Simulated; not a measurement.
The parent structure is InSb in the zinc blende structure (space group F-43m, No. 216; a = 6.5561 Å). Axes: x, y, z lie along the cube axes.

The values are results of Kohn–Sham DFT with the r2SCAN functional, run with PAW and 500 eV plane waves, no spin-orbit coupling, not measurements.

Before the change:

| Property | Value |
|---|---|
| Valley order | Γ 0.02 eV; L along ⟨111⟩ 0.77 eV; a point along ⟨100⟩, about 0.8 Å⁻¹ from Γ 1.48 eV |
| Pressure | 0.0 GPa |
| Volume per atom | 35.23 Å³ |

The change: compressive biaxial strain of 0.50 % in the plane normal to [001], as in epitaxy on a mismatched substrate; the out-of-plane cell vector and the atoms relax.

What does the calculation give for the valley order after the change?

The valley order (the lowest conduction-band minima on the path, energy above the VBM, named in the base's zone) becomes Γ 0.03 eV; L along [111] 0.76 eV; a point along [010], about 0.8 Å⁻¹ from Γ 1.43 eV; a point along [001], about 0.8 Å⁻¹ from Γ 1.51 eV (base: Γ 0.02 eV; L along ⟨111⟩ 0.77 eV; a point along ⟨100⟩, about 0.8 Å⁻¹ from Γ 1.48 eV).

Predict the new pressure.

The pressure (mean of the normal stresses, compression positive) goes from zero to 0.2 GPa.

How does this affect the energy relative to the base?

The energy goes up by 0.3 meV/atom.

Predict the new volume per atom.

The volume per atom decreases by 0.17 Å³ to 35.06 Å³.

Spin-orbit coupling, missing from these runs, splits the top of the valence band strongly in InSb and raises the VBM, so the valley energies above it would be lower and the tiny gap at Γ would not survive at this level. Whether these cells are dynamically stable was not tested. The final runs are not spin-polarised.
